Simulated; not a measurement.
We look at the energy of the reaction as written. Reaction: 2 GaN (wurtzite) → cell A. Negative: the products are lower in energy.

Cell A: a slab of composition Ga2N2 built on GaN (wurtzite, P6₃mc) (0001), with 2 atoms on that crystal's sites, 4 atoms, hexagonal cell of 3.20 Å (8.9 Å²), symmetry P-3m1 within 0.02 Å, 2.6 Å thick under 16 Å of vacuum, in-plane vectors held at the crystal's; planes from bottom to top: GaN × 2; spin state with PBE: run without spin, k-point mesh 11×11×1.
```xyz
4
Lattice="3.1968 0.0000 0.0000 -1.5984 2.7685 0.0000 0.0000 0.0000 18.4870" Properties=species:S:1:pos:R:3 pbc="T T T"
Ga     0.0000     1.8457     8.0131
N      1.5984     0.9228     7.9454
Ga     1.5984     0.9228    10.4739
N      0.0000     1.8457    10.5416
```

Reference: GaN (wurtzite, P6₃mc), 4 atoms in the cell, the relaxed perfect crystal repeated, atoms not moved again, k-point mesh 11×11×6 on the run's own vectors.

All numbers come from an electronic-structure code, plane waves with PAW, its PAW set soft_1, cutoff 420 eV, 500 eV for r2SCAN. The structures are at rest with PBE+D3(BJ), within the held lattices; other levels are single points on them. HSE06 runs on coarser k-point meshes, mended by the PBE difference between the two meshes. Neutral cells; Fermi-Dirac smearing of at most 0.05 eV in the solids, energies taken to zero width. The lattices are those relaxed with PBE+D3(BJ) or held as stated, so at other levels the solids can be strained, which adds to the spread. A dispersion term (D3(BJ), or D4 for r2SCAN) was computed beside these levels and is taken off wherever the name lacks it. No zero-point or thermal terms. No correction for cell size. Cell A has symmetry P-3m1 within 0.02 Å and got no random move, so less symmetric positions, which may lie lower, weren't tried.

**Question.** Give the value at the level PBE.

**Answer.** 1.25 eV, for 2 GaN (wurtzite) → cell A.

**Question.** How does the value move with the functional?

**Answer.** 
```json
[
 {"Method": "PBE+D3(BJ)", "value (eV)": "1.64", "less PBE": "0.39"},
 {"Method": "r2SCAN", "value (eV)": "1.45", "less PBE": "0.20"},
 {"Method": "r2SCAN+D4", "value (eV)": "1.68", "less PBE": "0.43"},
 {"Method": "HSE06", "value (eV)": "1.33", "less PBE": "0.08"}
]
```

The levels shown span 0.43 eV, from PBE (1.25) to r2SCAN+D4 (1.68).
